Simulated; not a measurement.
We consider cubic perovskite SrZrO₃ (cubic high-temperature phase), described by PBE (PAW).

Run with plane-wave cutoff 520 eV, 8×8×8 k mesh, Fermi–Dirac smearing 0.01 eV, scalar-relativistic PAW data made under PBE.

Computed at the level's own relaxed cell.

### Question
Give the computed equilibrium lattice constant a and bulk modulus.

### Answer

* **equilibrium lattice constant a**: 4.172 Å
* **bulk modulus**: 153 GPa

Note: the relaxation could not lower the start's symmetry, so the cell can be a saddle point above a distorted one; the bulk modulus is −V dP/dV from two relaxed cells at ±2 % in volume; the volume lies 6 % above that of the published cell.

Computed values are for the static lattice.

Computing time: very roughly 16 core-seconds.
